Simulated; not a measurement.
Take Ir in the fcc (Cu type) structure (space group Fm-3m, No. 225; a = 3.872 Å; relaxed with 0.1 eV smearing) as the base. Axes: x, y, z lie along the cube axes.

Method: PBE, scalar-relativistic without spin-orbit coupling.

Now apply this change: biaxial strain +1.25 %, plane normal [111], relaxed out of plane (Cartesian); in-plane vectors clamped, the third vector and the atoms free.

**Question.** Predict the new energy relative to the base and ratio −ε⊥/ε∥.

**Answer.** The energy rises by 10 meV/atom; the ratio −ε⊥/ε∥ comes out as 0.51.

Whether these cells are dynamically stable was not tested. The final runs are not spin-polarised.
